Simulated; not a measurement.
# Effective masses and thermopower of ZrO₂ under load (space group P4_2/nmc)

Here is the system:

```
ZrO2
1.0
    3.57474     0.00000     0.00000
    0.00000     3.57474     0.00000
    0.00000     0.00000     5.15078
Zr O
2 4
Direct
  0.00000   0.00000   0.00000
  0.50000   0.50000   0.50000
  0.00000   0.50000   0.29602
  0.00000   0.50000   0.79602
  0.50000   0.00000   0.20398
  0.50000   0.00000   0.70398
```

Method: PBEsol with spin-orbit coupling, rigid bands (plane waves, PAW). Condition of this run: hydrostatic pressure 2 GPa (the target of the relaxation). How the cell was made: cell and atoms relaxed with PBEsol, then loaded as said.

```yaml
band_gap: 4.00 eV
electron conductivity mass (300 K, dilute): 0.61 (x), 0.61 (y), 2.2 (z) mₑ
hole conductivity mass (300 K, dilute): 3.8 (x), 3.8 (y), 0.87 (z) mₑ
effective density of states N_c (300 K): 2.2e19 cm⁻³
effective density of states N_v (300 K): 7.3e20 cm⁻³
density_of_states_mass_electrons: 0.92 mₑ
density_of_states_mass_holes: 9.5 mₑ
Seebeck coefficient, n-type 1e19 cm⁻³, 300 K: -284 μV/K
best n-type power factor at 300 K for τ = 10 fs (best axis; densities from 1e16 to 1e21 cm⁻³ tried, whether or not they can be reached): 5.6 μW/(cm·K²) at 1e20 cm⁻³
Seebeck coefficient, p-type 1e19 cm⁻³, 300 K: 599 μV/K
```

Rigid bands; masses and Seebeck coefficients take one relaxation time τ for all states and one kind of carrier; polarons and phonon drag are left out.

ZrO2 under load (space group P4_2/nmc) is not the form stable at room temperature and pressure; it is a metastable, high-pressure, high- or low-temperature or hypothetical form.
